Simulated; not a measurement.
Start from Cd in the hcp (Mg type) structure (space group P6_3/mmc, No. 194; a = 3.016 Å, c = 5.822 Å).

The change: a hydrostatic pressure of 2.1 GPa.

Levels (PAW, earlier PAW set): PBE (420 eV, no spin-orbit coupling); PBE+SOC (420 eV, spin-orbit coupling included).

The geometry is relaxed with PBE.

```
Item            Value
------------  -------
PBE pressure  2.1 GPa
```

Task: Predict the pressure from PBE+SOC.

Result: The pressure decreases by 0.2 GPa, from 2.1 GPa to 1.9 GPa.

Single points use the geometry relaxed with PBE. The spin-orbit shifts are approximate. Load acts through the strain it causes; cell and atoms are relaxed under it. Stability against distortions was not tested.
